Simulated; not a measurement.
Base system: MgO in the rock salt structure (space group Fm-3m, No. 225; a = 4.214 Å).

Level of theory: PBEsol (PAW, spin-orbit coupling left out).

Carriers are added at fixed cell with a uniform background; the Fermi–Dirac width is that of 300 K. All runs are without spin polarisation.

One change was made to it. Results:

The gap character remains direct at Γ; the Fermi level relative to the doped band's edge (positive inside the band; to 0.05 eV) amounts to +0.40 eV; the gap between the host's bands rises by 0.69 eV (4.62 eV → 5.31 eV).

Q: What was done to the base?
(A) electrons 2.0×10^22 cm⁻³
(B) holes 2.0×10^22 cm⁻³
(C) electrons 7.0×10^21 cm⁻³
(D) electrons 1.0×10^22 cm⁻³

A: B, holes 2.0×10^22 cm⁻³. For comparison, the Fermi level from band edge in the other runs: electrons 2.0×10^22 cm⁻³ gives +3.35 eV; electrons 1.0×10^22 cm⁻³ gives +2.75 eV; electrons 7.0×10^21 cm⁻³ gives +2.35 eV.

Carriers are added with a uniform compensating background; total energy and stress of such cells depend on the potential's zero and are not compared; many-body gap narrowing is missing at this level. Stability against distortions was not tested, nor against spin polarisation, which dense holes in the narrow O 2p bands can favour.
